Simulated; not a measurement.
# In2Si2O7: tensor shear ε_xz = +0.86 %

The parent structure is In2Si2O7 (space group C2/m, No. 12).

```
In2Si2O7
1.0
    3.31601    -4.32478     0.00000
    3.31601     4.32478     0.00000
   -1.03639     0.00000     4.61007
In Si O
2 2 7
Direct
  0.30760   0.69240   0.00000
  0.69240   0.30760   0.00000
  0.22170   0.22170   0.40975
  0.77830   0.77830   0.59025
  0.92110   0.60754   0.78140
  0.07890   0.39246   0.21860
  0.39246   0.07890   0.21860
  0.60754   0.92110   0.78140
  0.00000   0.00000   0.50000
  0.60785   0.60785   0.28250
  0.39215   0.39215   0.71750
```

Cartesian axes are those of the cell as printed.

The change: tensor shear ε_xz = +0.86 % (engineering shear γ = 0.0172), atoms relaxed at fixed cell.

Method: Kohn–Sham DFT with the PBEsol functional, run with PAW and 420 eV plane waves, scalar-relativistic without spin-orbit coupling. Settings: 5×5×6 k-points, 0.05 eV Fermi–Dirac smearing.

| quantity | base | changed | shift |
|---|---|---|---|
| volume per atom | 12.02 Å³ | 12.02 Å³ | 0.00 Å³ |
| space group | C2/m (No. 12) | C2/m (No. 12) | – |
| shortest interatomic distance | 1.618 Å | 1.617 Å | -0.0017 Å |
| energy relative to the base (free energy F) | 0 meV/atom | +0.8 meV/atom | +0.8 meV/atom |
| pressure (mean of the normal stresses, compression positive) | 0.00 GPa | -0.22 GPa | -0.22 GPa |
| band gap | 2.87 eV | 2.82 eV | -0.05 eV |
| gap character | direct at Γ | direct at Γ | – |
| width of the top valence band | 0.29 eV | 0.30 eV | +0.01 eV |
| valence-band top at Γ (three highest levels, from the VBM) | 0.00, -0.44, -0.54 eV | 0.00, -0.48, -0.54 eV | – |
| largest internal atomic displacement | – | 0.010 Å | – |
| stress (xx, yy, zz, yz, xz, xy; compression positive) | – | (-0.09, -0.43, -0.15, 0.00, -1.26, 0.00) GPa | – |

Final structure:

```yaml
crystal:
  lattice:
    - [3.31601, -4.32478, 0.02852]
    - [3.31601, 4.32478, 0.02852]
    - [-0.99674, 0.00000, 4.60116]
  atoms:
    - { symbol: In, position: [0.30691, 0.69309, 0.00000] }
    - { symbol: In, position: [0.69309, 0.30691, 0.00000] }
    - { symbol: Si, position: [0.22303, 0.22303, 0.41135] }
    - { symbol: Si, position: [0.77697, 0.77697, 0.58865] }
    - { symbol: O, position: [0.92080, 0.60660, 0.78063] }
    - { symbol: O, position: [0.07920, 0.39340, 0.21937] }
    - { symbol: O, position: [0.39340, 0.07920, 0.21937] }
    - { symbol: O, position: [0.60660, 0.92080, 0.78063] }
    - { symbol: O, position: [0.00000, 0.00000, 0.50000] }
    - { symbol: O, position: [0.60886, 0.60886, 0.28192] }
    - { symbol: O, position: [0.39114, 0.39114, 0.71808] }
```

Cost of the whole job for the changed cell (relaxation, final SCF and bands): roughly 90 core-seconds.

The cells carry an imposed strain or load. Whether these cells are dynamically stable was not tested.
